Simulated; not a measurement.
Start of a relaxation of (Ga,In)As alloy cell Ga3In5As8 (zinc blende start), prepared with a machine-learned potential:

```yaml
crystal:
  lattice:
    - [0.00038, 6.03362, 6.03362]
    - [6.03400, 0.00000, 6.03400]
    - [6.03400, 6.03400, 0.00000]
  atoms:
    - { symbol: In, position: [0.00634, 0.99789, 0.99789] }
    - { symbol: Ga, position: [0.00297, 0.99739, 0.49982] }
    - { symbol: Ga, position: [0.00297, 0.49982, 0.99739] }
    - { symbol: Ga, position: [0.00297, 0.49982, 0.49982] }
    - { symbol: In, position: [0.49575, 0.99983, 0.99983] }
    - { symbol: In, position: [0.49575, 0.99983, 0.50460] }
    - { symbol: In, position: [0.49575, 0.50460, 0.99983] }
    - { symbol: In, position: [0.49445, 0.50185, 0.50185] }
    - { symbol: As, position: [0.11199, 0.13741, 0.13741] }
    - { symbol: As, position: [0.11199, 0.13741, 0.61319] }
    - { symbol: As, position: [0.11199, 0.61319, 0.13741] }
    - { symbol: As, position: [0.10803, 0.63066, 0.63066] }
    - { symbol: As, position: [0.62555, 0.12482, 0.12482] }
    - { symbol: As, position: [0.64451, 0.11915, 0.61817] }
    - { symbol: As, position: [0.64451, 0.61817, 0.11915] }
    - { symbol: As, position: [0.64451, 0.61817, 0.61817] }
```

The numbers are results of PBE (plane waves to 420 eV, PAW), not measurements. No spin–orbit coupling. Its k-point mesh 4×4×4, Fermi–Dirac width 0.01 eV.

Held fixed: nothing of the cell; free forces relaxed under 0.03 eV/Å.

Question: What does it relax into, and how much energy is released?

Answer: The energy falls by 0.064 eV, and the end has space group R3m, which the start had and the run cannot lower.

```yaml
crystal:
  lattice:
    - [-0.00369, 6.02861, 6.02861]
    - [6.02492, 0.00000, 6.02492]
    - [6.02492, 6.02492, 0.00000]
  atoms:
    - { symbol: In, position: [0.00110, 0.99963, 0.99963] }
    - { symbol: Ga, position: [0.99990, 0.00042, 0.49984] }
    - { symbol: Ga, position: [0.99990, 0.49984, 0.00042] }
    - { symbol: Ga, position: [0.99990, 0.49984, 0.49984] }
    - { symbol: In, position: [0.49875, 0.99987, 0.99987] }
    - { symbol: In, position: [0.49875, 0.99987, 0.50152] }
    - { symbol: In, position: [0.49875, 0.50152, 0.99987] }
    - { symbol: In, position: [0.49986, 0.50005, 0.50005] }
    - { symbol: As, position: [0.11522, 0.13453, 0.13453] }
    - { symbol: As, position: [0.11522, 0.13453, 0.61572] }
    - { symbol: As, position: [0.11522, 0.61572, 0.13453] }
    - { symbol: As, position: [0.11197, 0.62934, 0.62934] }
    - { symbol: As, position: [0.62457, 0.12514, 0.12514] }
    - { symbol: As, position: [0.64030, 0.11979, 0.61996] }
    - { symbol: As, position: [0.64030, 0.61996, 0.11979] }
    - { symbol: As, position: [0.64030, 0.61996, 0.61996] }
```
